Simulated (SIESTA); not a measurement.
Worked example: self-consistent single point of NiSi₂ (P1, 3 atoms in the cell) in SIESTA.

Method: GGA PBE, numerical atomic orbitals DZP, PseudoDojo PBE standard norm-conserving potentials (rewritten from UPF to PSML) run with SIESTA.

The change in words: atoms moved at random. Reference geometry:
```yaml
crystal:
  lattice:
    - [0.00000, 2.66902, 2.66902]
    - [2.66902, 0.00000, 2.66902]
    - [2.66902, 2.66902, 0.00000]
  atoms:
    - { symbol: Si, position: [0.25000, 0.25000, 0.25000] }
    - { symbol: Si, position: [0.75000, 0.75000, 0.75000] }
    - { symbol: Ni, position: [0.00000, 0.00000, 0.00000] }
```

Reference input (self-consistent single point, DFT, GGA PBE, numerical atomic orbitals DZP, PseudoDojo PBE standard norm-conserving potentials (rewritten from UPF to PSML)): XC.functional = GGA; XC.authors = PBE; potentials = PseudoDojo PBE standard; PAO.BasisSize = DZP; PAO.EnergyShift = 0.005 Ry; MeshCutoff = 400 Ry; kgrid.MonkhorstPack = 9 9 9; OccupationFunction = MP; OccupationMPOrder = 0; ElectronicTemperature = 0.136 eV; MaxSCFIterations = 150; SCF.Mixer.Method = Pulay. This run's input differs from it in these lines:

```diff
@@ -18,5 +18,5 @@
 %block AtomicCoordinatesAndAtomicSpecies
-     2.521862190    2.521862190    2.521862190  1
-     7.565586570    7.565586570    7.565586570  1
-     0.000000000    0.000000000    0.000000000  2
+     2.497959980    2.519032661    2.529004104  1
+     7.479379233    7.578770866    7.580304158  1
+     0.110109547   -0.010359810   -0.021854458  2
 %endblock AtomicCoordinatesAndAtomicSpecies
```

Output, abridged:

```
        iscf     Eharris(eV)        E_KS(eV)     FreeEng(eV)     dDmax    Ef(eV) dHmax(eV)
   scf:    1    -4741.870764    -4783.940092    -4783.945781  1.423766 -3.170849 24.348660
   scf:    2    -4769.952540    -4790.999309    -4791.007928  0.413438 -5.111688 15.581934
   scf:    3    -4797.946958    -4795.932741    -4795.943398  0.172008 -4.534808  2.343034
   scf:    4    -4788.767616    -4793.869450    -4793.877483  0.109993 -3.948912 10.109231
   scf:    5    -4796.186616    -4796.096089    -4796.106495  0.082491 -4.451643  0.548361
   [... 3 lines left out ...]
   scf:    9    -4796.102743    -4796.102724    -4796.113099  0.000945 -4.426012  0.003500
   scf:   10    -4796.102724    -4796.102724    -4796.113099  0.000018 -4.425978  0.002433
   scf:   11    -4796.102724    -4796.102724    -4796.113099  0.000015 -4.425908  0.000679
   scf:   12    -4796.102724    -4796.102724    -4796.113099  0.000004 -4.425886  0.000109
SCF Convergence by DM+H criterion
max |DM_out - DM_in|         :     0.0000043238
max |H_out - H_in|      (eV) :     0.0001090041
SCF cycle converged after 12 iterations

Using DM_out to compute the final energy and forces

siesta: E_KS(eV) =            -4796.1027

siesta: E_KS - E_eggbox =     -4796.1027

siesta: Atomic forces (eV/Ang):
     1    0.341781   -0.025009   -0.089057
     2    0.742933   -0.059482   -0.109610
     3   -1.079528    0.086797    0.200516
   Tot    0.005186    0.002306    0.001849
   Max    1.079528
   Res    0.460192    sqrt( Sum f_i^2 / 3N )
   Max    1.079528    constrained

Stress tensor Voigt[x,y,z,yz,xz,xy] (kbar):     -102.21     -108.02     -107.70       13.36       -0.23       -0.35
(Free)E + p*V (eV/cell)    -4793.5978
Target enthalpy (eV/cell)    -4796.1131

   [... lines left out ...]
siesta: FreeEng =     -4796.113099
   [... lines left out ...]
siesta:    -0.063792   -0.000220   -0.000144
siesta:    -0.000220   -0.067419    0.008337
siesta:    -0.000144    0.008337   -0.067222

siesta: Cell volume =         38.026594 Ang**3

siesta: Pressure (static):
siesta:                Solid            Molecule  Units
siesta:           0.00072041          0.00048371  Ry/Bohr**3
siesta:           0.06614457          0.04441258  eV/Ang**3
siesta:         105.97528071         71.15679657  kBar
```

The run converged in 12 iterations. Against the reference run the free energy goes up by 17.9 meV/atom, the pressure goes from 9.88 to 10.60 GPa and the largest force goes from 0.000 to 1.101 eV/Å.

The starting cell has typed, rounded lattice constants, without a prior relaxation at this level. Its lattice was rescaled by a random factor within 2.5 % of one. For this run, on top of that: atoms moved at random. Spin polarisation is off. Values carry the incompleteness of an atom-centred basis. With a pressure of about 11 GPa the cell is away from its equilibrium volume at this level. Forces in this geometry exceed 1 eV/Å.

Cost on one core of a shared machine: roughly 50 s.
